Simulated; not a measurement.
# PBE against r2SCAN: VBiO4, pressure 0.9 GPa

Take VBiO$_{4}$ (space group I4_1/a, No. 88; a = 5.166 Å, c = 11.779 Å) as the base.

(Cell as relaxed with PBE.)

Levels (PAW): PBE (420 eV, scalar-relativistic without spin-orbit coupling); r2SCAN (500 eV, spin-orbit coupling left out).

Each level relaxes its own structure.

| base | PBE | r2SCAN |
|---|---|---|
| volume per atom | 13.10 Å³ | 12.70 Å³ |
| lattice parameter a | 5.166 Å | 5.121 Å |
| band gap | 2.25 eV | 2.46 eV |

The change: cell and atoms relaxed at a pressure of 0.9 GPa.

| quantity | PBE | r2SCAN |
|---|---|---|
| band gap | 2.23 eV | … |
| shift of the gap caused by the change | -0.02 eV | … |
| smallest direct gap | 2.26 eV | … |
| lattice parameter a | 5.156 Å | … |

Task: Given the PBE results, estimate those of r2SCAN.

Result: 
- band gap, r2SCAN: 2.44 eV
- shift of the gap caused by the change, r2SCAN: -0.02 eV
- smallest direct gap, r2SCAN: 2.50 eV
- lattice parameter a, r2SCAN: 5.112 Å

PBE's band gap lies 0.21 eV below r2SCAN's; PBE's smallest direct gap lies 0.24 eV below r2SCAN's; PBE's lattice parameter a lies 0.044 Å above r2SCAN's (0.9 %); the two agree on the shift of the gap caused by the change. Neither level is exact; r2SCAN is the comparison here, not a measurement.

With Bi present, leaving out spin-orbit coupling can change the band edges. Load acts through the strain it causes; cell and atoms are relaxed under it. No phonon test of stability was made. Seeded moments were not kept for the base. All final runs are without spin polarisation.
